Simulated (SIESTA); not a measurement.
Several settings converged on LiMnTe2 (P3m1, 4 atoms in the cell)

```
LiMnTe2
1.0
    4.21948     0.00000     0.00000
   -2.10974     3.65417     0.00000
    0.00000     0.00000     7.17742
Li Mn Te
1 1 2
Direct
  0.00000   0.00000   0.80394
  0.33333   0.66667   0.34877
  0.33333   0.66667   0.99730
  0.66667   0.33333   0.50966
```
Moments meant for the start (each program seeds them in its own way; μB, in the order of the atoms Li Mn Te Te): 0.0 4.0 0.0 0.0.

Base method: LDA PW92, numerical atomic orbitals DZP, PseudoDojo LDA standard norm-conserving potentials (rewritten from UPF to PSML) in SIESTA.

Base settings: XC.functional = LDA; XC.authors = PW92; potentials = PseudoDojo LDA standard; PAO.BasisSize = DZP; PAO.EnergyShift = 0.01 Ry; MeshCutoff = 300 Ry; kgrid.MonkhorstPack = 4 4 2; OccupationFunction = FD; ElectronicTemperature = 100 meV; Spin = polarized.

Core times come from one kind of shared machine, to one figure; runs under 30 s give none.

**The k-point mesh**

Only quantities that move along the ladder and can be compared are tabulated.

```csv
kgrid.MonkhorstPack,free energy less the last step's (meV/atom),pressure (GPa),largest difference of a force vector from the last step's (eV/Å),net moment (μB/atom),core time / last (rough)
2 2 1,80.10,-3.91,0.221,0.981,0.3
4 4 2,-13.28,-3.54,0.053,1.029,0.4
5 5 3,-2.16,-3.42,0.042,1.028,0.4
6 6 4,0.34,-3.43,0.034,1.023,0.5
8 8 4,0.35,-3.44,0.006,1.017,0.7
9 9 5,0.12,-3.45,0.001,1.016,0.7
11 11 6,0.00,-3.45,0.000,1.016,1
```

Coarsest kgrid.MonkhorstPack that holds the free energy within 0.5 meV/atom of the last step, with all finer ones: 6 6 4; the step before is off by 2.2 meV/atom.

Coarsest kgrid.MonkhorstPack that holds the pressure within 0.1 GPa of the last step, with all finer ones: 4 4 2, at about 0.4 of the last step's time; the step before is off by 0.46 GPa.

Coarsest kgrid.MonkhorstPack that holds the forces within 0.005 eV/Å of the last step, with all finer ones: 9 9 5; the step before is off by 0.006 eV/Å.

**The k-point mesh at a smearing width of 0.02 eV**

In this ladder: ElectronicTemperature = 20 meV.

Only quantities that move along the ladder and can be compared are tabulated.

| kgrid.MonkhorstPack | free energy less the last step's (meV/atom) | pressure (GPa) | largest difference of a force vector from the last step's (eV/Å) | core time / last (rough) |
|---|---|---|---|---|
| 3 3 2 | 3.41 | -3.43 | 0.074 | 0.2 |
| 5 5 3 | -0.76 | -3.49 | 0.035 | 0.4 |
| 7 7 4 | 1.01 | -3.53 | 0.017 | 0.4 |
| 10 10 5 | -0.23 | -3.55 | 0.007 | 0.8 |
| 12 12 6 | 0.00 | -3.53 | 0.000 | 1 |

Coarsest kgrid.MonkhorstPack that holds the free energy within 0.5 meV/atom of the last step, with all finer ones: 10 10 5; the step before is off by 1.0 meV/atom.

**The k-point mesh at a smearing width of 0.3 eV**

In this ladder: ElectronicTemperature = 300 meV.

Only quantities that move along the ladder and can be compared are tabulated.

| kgrid.MonkhorstPack | free energy less the last step's (meV/atom) | largest difference of a force vector from the last step's (eV/Å) | core time / last (rough) |
|---|---|---|---|
| 3 3 2 | 5.06 | 0.065 | 0.4 |
| 5 5 3 | -1.98 | 0.016 | 0.3 |
| 10 10 5 | 0.00 | 0.000 | 0.9 |
| 12 12 6 | 0.00 | 0.000 | 1 |

Coarsest kgrid.MonkhorstPack that holds the forces within 0.01 eV/Å of the last step, with all finer ones: 10 10 5; the step before is off by 0.016 eV/Å.

Coarsest kgrid.MonkhorstPack that holds the free energy within 1 meV/atom of the last step, with all finer ones: 10 10 5; the step before is off by 2.0 meV/atom.

On the base run: the starting cell comes from a database of computed structures (which also holds hypothetical and non-ambient phases and stackings), without a prior relaxation at this level. Its lattice was rescaled by up to half a per cent. One atom was moved a little off its site on purpose. With one magnetic atom in the cell only a parallel order is possible. Values carry the incompleteness of an atom-centred basis. In the base run, with a pressure of about -4 GPa the cell is away from its equilibrium volume at this level. Without a gap this mesh is coarse (it stands for a supercell whose shortest vector is 14 Å).
